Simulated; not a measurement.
# A computed series for ZnO: carrier doping

Consider ZnO in the wurtzite structure (space group P6_3mc, No. 186; a = 3.2799 Å, c = 5.2941 Å).

Carriers are added at fixed cell with a uniform background; the Fermi–Dirac width is that of 300 K. All runs are without spin polarisation, so a possible magnetic state of the dense holes in the O 2p bands is left out.

Levels (PAW, earlier PAW set): PBE (420 eV, spin-orbit coupling left out); r2SCAN (500 eV, without spin-orbit coupling).

The base cell above is that of PBE; each level relaxes its own structures.

Notes on the quantities. Fermi level from band edge: Fermi level relative to the doped band's edge (positive inside the band; to 0.05 eV).

| case | Fermi level from band edge, PBE | Fermi level from band edge, r2SCAN |
|---|---|---|
| electrons 1.0×10^21 cm⁻³ | +1.15 eV | +1.10 eV |
| electrons 5.0×10^21 cm⁻³ | +2.40 eV | +2.35 eV |
| electrons 7.0×10^21 cm⁻³ | +2.70 eV | [?] |
| electrons 1.0×10^22 cm⁻³ | +3.15 eV | [?] |
| holes 1.0×10^21 cm⁻³ | +0.10 eV | [?] |
| holes 5.0×10^21 cm⁻³ | +0.25 eV | +0.30 eV |
| holes 7.0×10^21 cm⁻³ | +0.30 eV | [?] |
| holes 1.0×10^22 cm⁻³ | +0.40 eV | +0.40 eV |

**Question.** Complete the table.

**Answer.** 
- electrons 7.0×10^21 cm⁻³, Fermi level from band edge, r2SCAN: +2.75 eV
- electrons 1.0×10^22 cm⁻³, Fermi level from band edge, r2SCAN: +3.20 eV
- holes 1.0×10^21 cm⁻³, Fermi level from band edge, r2SCAN: +0.10 eV
- holes 7.0×10^21 cm⁻³, Fermi level from band edge, r2SCAN: +0.35 eV

The two levels differ by at most about 0.05 eV. They put the cases in the same order.

Carriers are added with a uniform compensating background; total energy and stress of such cells depend on the potential's zero and are not compared; many-body gap narrowing is missing at this level. No phonon test of stability was made.
